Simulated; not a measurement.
# How the band gap of SrScHO2 (model structure, started from the SrVO2H type, P4/mmm, No. 123, 5 atoms in the cell) moves with the method

No measured value is used here.

```json
[
 {"level (code)": "LDA", "value (eV)": "2.11"},
 {"level (code)": "PBE+SOC", "value (eV)": "2.38 (indirect)"},
 {"level (code)": "PBEsol+SOC", "value (eV)": "2.22 (indirect)"},
 {"level (code)": "r²SCAN+SOC", "value (eV)": "2.89 (indirect)"},
 {"level (code)": "dielectric-dependent PBEsol hybrid", "value (eV)": "3.94"},
 {"level (code)": "HSE06+SOC", "value (eV)": "3.72 (indirect)"},
 {"level (code)": "PBE0", "value (eV)": "4.44"}
]
```

Computed values are for a static lattice. Levels without +SOC have no spin–orbit coupling; where heavier elements are present it shifts gaps, mostly down, and can invert bands.  The dielectric-dependent PBEsol hybrid took an exact-exchange fraction of 0.209 (1/ε∞ as computed). Values are at the PBEsol cell. Cutoffs and k meshes differ between the levels. The program's density-functional and Hartree–Fock values are scalar-relativistic unless marked +SOC, with PAW data made under PBE.

A model structure was made by putting elements into a prototype or built by hand; it is no filed structure, need not be a known phase, and can be a saddle point held by its symmetry.

The program is an electronic-structure code.
